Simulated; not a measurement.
A periodic model of liquid or glassy (it is in mid-quench) Hf12La4O30: The frame is taken from the quench, at a set temperature of 2175 K (mean kinetic temperature of the ramp that ends there 2372 K), run with the CHGNet potential and a short-range wall. O atoms were pushed apart under 1.9 Å during the dynamics, to hinder bonds among them. The volume is set by the preparation, not predicted. It is a model cell: composition and starting density were chosen by hand, and all elements were melted together. The stretch lasted under a few ps.

```xyz
46
Lattice="8.5177 0.0000 0.0000 0.0000 8.5177 0.0000 0.0000 0.0000 8.5177" Properties=species:S:1:pos:R:3 pbc="T T T"
Hf     4.8135     1.6867     5.4845
Hf     2.4386     4.3301     4.4488
Hf     1.5101     0.5068     4.6221
Hf     1.1735     6.3552     7.1067
Hf     8.4384     6.3842     3.9976
Hf     7.3499     4.3077     6.4984
Hf     7.4205     1.0978     7.0464
Hf     5.7221     4.6748     2.7143
Hf     3.2187     1.8841     2.4387
Hf     3.1337     7.4041     1.2726
Hf     0.6042     4.2108     0.9679
Hf     3.9138     4.6088     7.9899
La     2.8694     1.1996     7.6241
La     6.8079     1.1816     2.1722
La     4.8487     6.8851     5.0605
La     6.8191     7.0059     0.5350
O      7.8461     3.0409     7.9188
O      5.4942     5.4424     6.7780
O      8.2911     8.3832     3.7442
O      6.7046     4.9771     4.3923
O      8.2411     5.4916     8.2592
O      4.0303     3.2336     1.3158
O      2.8392     5.1538     6.2074
O      0.7995     1.1826     6.4544
O      4.0979     3.2236     4.2077
O      8.0013     6.7875     6.2989
O      1.2873     5.0120     2.9299
O      1.5262     6.9570     5.0795
O      4.2068     0.2504     0.9296
O      4.8489     5.7801     0.9085
O      5.9387     0.0617     6.3399
O      7.0155     6.3856     2.5722
O      3.9543     5.6121     3.3495
O      6.8777     2.2873     5.6215
O      1.9498     0.1913     2.5889
O      7.4116     0.5587     0.3911
O      3.3839     0.3281     5.3656
O      7.3771     3.4433     2.2343
O      0.2621     4.5751     5.3450
O      1.4418     2.2991     1.1700
O      3.4913     6.8976     7.8204
O      1.3786     7.9320     8.5098
O      3.9074     2.8374     6.7817
O      2.1299     4.9815     0.0739
O      1.8292     2.3390     3.9067
O      4.9020     0.9300     3.2693
```

These are PBE, scalar-relativistic without spin-orbit coupling (plane waves to 420 eV, PAW) values and carry that method's errors. Sampling: one k-point at (1/4, 1/4, 1/4); Fermi-Dirac width 0.1 eV; no spin polarisation.

Problem. What static pressure (without the ions' kinetic part) does the frame have on this sampling and cutoff?

Solution. 10.58 GPa

Problem. Predict the force on each atom.

Solution. 
```json
[
 {"atom": "Hf1", "Fx": "3.45", "Fy": "1.75", "Fz": "-5.08"},
 {"atom": "Hf2", "Fx": "-0.85", "Fy": "0.66", "Fz": "-0.27"},
 {"atom": "Hf3", "Fx": "-2.60", "Fy": "-0.88", "Fz": "-1.24"},
 {"atom": "Hf4", "Fx": "4.87", "Fy": "1.59", "Fz": "-0.10"},
 {"atom": "Hf5", "Fx": "-0.59", "Fy": "-2.27", "Fz": "2.61"},
 {"atom": "Hf6", "Fx": "-3.23", "Fy": "1.41", "Fz": "-1.08"},
 {"atom": "Hf7", "Fx": "4.80", "Fy": "0.80", "Fz": "-0.57"},
 {"atom": "Hf8", "Fx": "-0.43", "Fy": "-1.13", "Fz": "-0.47"},
 {"atom": "Hf9", "Fx": "-1.20", "Fy": "-0.29", "Fz": "0.41"},
 {"atom": "Hf10", "Fx": "-3.77", "Fy": "-5.75", "Fz": "-0.16"},
 {"atom": "Hf11", "Fx": "-0.83", "Fy": "-5.89", "Fz": "4.16"},
 {"atom": "Hf12", "Fx": "2.57", "Fy": "2.49", "Fz": "-0.94"},
 {"atom": "La13", "Fx": "-4.30", "Fy": "-2.90", "Fz": "3.87"},
 {"atom": "La14", "Fx": "1.16", "Fy": "3.46", "Fz": "5.25"},
 {"atom": "La15", "Fx": "-0.26", "Fy": "-1.24", "Fz": "2.06"},
 {"atom": "La16", "Fx": "-2.17", "Fy": "-1.92", "Fz": "-3.51"},
 {"atom": "O17", "Fx": "-0.23", "Fy": "-0.62", "Fz": "0.66"},
 {"atom": "O18", "Fx": "1.03", "Fy": "-1.76", "Fz": "0.80"},
 {"atom": "O19", "Fx": "-1.44", "Fy": "0.25", "Fz": "0.25"},
 {"atom": "O20", "Fx": "-1.55", "Fy": "0.91", "Fz": "0.98"},
 {"atom": "O21", "Fx": "-1.03", "Fy": "-0.91", "Fz": "0.03"},
 {"atom": "O22", "Fx": "1.78", "Fy": "1.13", "Fz": "-1.66"},
 {"atom": "O23", "Fx": "0.02", "Fy": "-0.75", "Fz": "-0.40"},
 {"atom": "O24", "Fx": "0.78", "Fy": "-0.58", "Fz": "-1.04"},
 {"atom": "O25", "Fx": "1.69", "Fy": "-0.70", "Fz": "-0.94"},
 {"atom": "O26", "Fx": "-2.84", "Fy": "1.05", "Fz": "-1.15"},
 {"atom": "O27", "Fx": "-1.42", "Fy": "1.26", "Fz": "-1.71"},
 {"atom": "O28", "Fx": "1.98", "Fy": "0.61", "Fz": "-0.61"},
 {"atom": "O29", "Fx": "2.74", "Fy": "4.55", "Fz": "-0.40"},
 {"atom": "O30", "Fx": "1.02", "Fy": "-0.39", "Fz": "1.99"},
 {"atom": "O31", "Fx": "-2.42", "Fy": "0.22", "Fz": "0.06"},
 {"atom": "O32", "Fx": "-1.09", "Fy": "0.19", "Fz": "-1.13"},
 {"atom": "O33", "Fx": "-0.52", "Fy": "0.74", "Fz": "0.57"},
 {"atom": "O34", "Fx": "-2.41", "Fy": "2.63", "Fz": "-1.10"},
 {"atom": "O35", "Fx": "2.78", "Fy": "-1.65", "Fz": "-0.29"},
 {"atom": "O36", "Fx": "0.44", "Fy": "-0.47", "Fz": "-2.26"},
 {"atom": "O37", "Fx": "0.33", "Fy": "0.17", "Fz": "1.02"},
 {"atom": "O38", "Fx": "-1.33", "Fy": "0.76", "Fz": "-0.85"},
 {"atom": "O39", "Fx": "4.46", "Fy": "-0.20", "Fz": "-0.39"},
 {"atom": "O40", "Fx": "0.96", "Fy": "1.63", "Fz": "-1.09"},
 {"atom": "O41", "Fx": "-0.49", "Fy": "0.62", "Fz": "-0.79"},
 {"atom": "O42", "Fx": "0.06", "Fy": "-1.36", "Fz": "0.38"},
 {"atom": "O43", "Fx": "1.52", "Fy": "1.25", "Fz": "0.43"},
 {"atom": "O44", "Fx": "-1.19", "Fy": "0.27", "Fz": "0.75"},
 {"atom": "O45", "Fx": "0.04", "Fy": "1.59", "Fz": "0.87"},
 {"atom": "O46", "Fx": "-0.30", "Fy": "-0.32", "Fz": "2.10"}
]
```
(forces in eV/Å)
